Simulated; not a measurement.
**Cs$_{2}$GeF$_{6}$ (space group Fm-3m, No. 225)**

```
Cs2GeF6
1.0
    0.00000     4.47794     4.47794
    4.47794     0.00000     4.47794
    4.47794     4.47794     0.00000
Cs Ge F
2 1 6
Cartesian
  6.71690   6.71690   6.71690
  2.23897   2.23897   2.23897
  0.00000   0.00000   0.00000
  4.47794   4.47794   7.13723
  4.47794   4.47794   1.81865
  7.13723   4.47794   4.47794
  1.81865   4.47794   4.47794
  4.47794   7.13723   4.47794
  4.47794   1.81865   4.47794
```

All numbers come from PBEsol, without spin-orbit coupling. k-mesh 7×7×7 (Γ-centred); smearing 0.05 eV (Fermi–Dirac).

| Item | Value |
|---|---|
| Volume per atom | 19.95 Å³ |
| Density | 4.18 g/cm³ |
| Band gap | 6.33 eV, direct at Γ |
| Electron mass | 0.63 mₑ |
| Width of the highest valence band | 0.03 eV (this band alone; hole masses at Γ are 2.0 to 3.2 mₑ over the top three bands) |
| Lowest conduction-band minima above the VBM | Γ 6.33 eV |
| Total energy | -2248.469 eV/atom (σ→0; compares only within this code and set-up) |

The electron mass comes from finite differences of ±0.01 Å⁻¹. Stability against distortions was not tested.
